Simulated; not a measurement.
SiS₂ (Ibam, No. 72) was calculated with r²SCAN0 (plane waves, PAW).

Numerical settings: plane-wave cutoff 520 eV, 6×6×6 k mesh, Fermi–Dirac smearing 0.01 eV, scalar-relativistic PAW data made under PBE.

Cell (measured lattice):

```
S2Si
1.0
   -2.78200     4.77250     2.77600
    2.78200    -4.77250     2.77600
    2.78200     4.77250    -2.77600
S Si
4 2
Direct
  0.11820   0.20880   0.32700
  0.88180   0.79120   0.67300
  0.61820   0.29120   0.90940
  0.38180   0.70880   0.09060
  0.75000   0.75000   0.00000
  0.25000   0.25000   0.00000
```

Q: What does this level give for the band gap, smallest direct gap on the k points sampled and Γ–Γ gap?

A: 
band gap: 4.84 eV (indirect)
smallest direct gap on the k points sampled: 5.21 eV
Γ–Γ gap: 6.08 eV

Note: cell and atoms aren't relaxed at this level (largest force component 0.20 eV/Å, pressure -0.6 GPa).

Computed values are for the static lattice.

Cost on a shared machine: around 20 core-minutes (rough).

The program is a first-principles code.
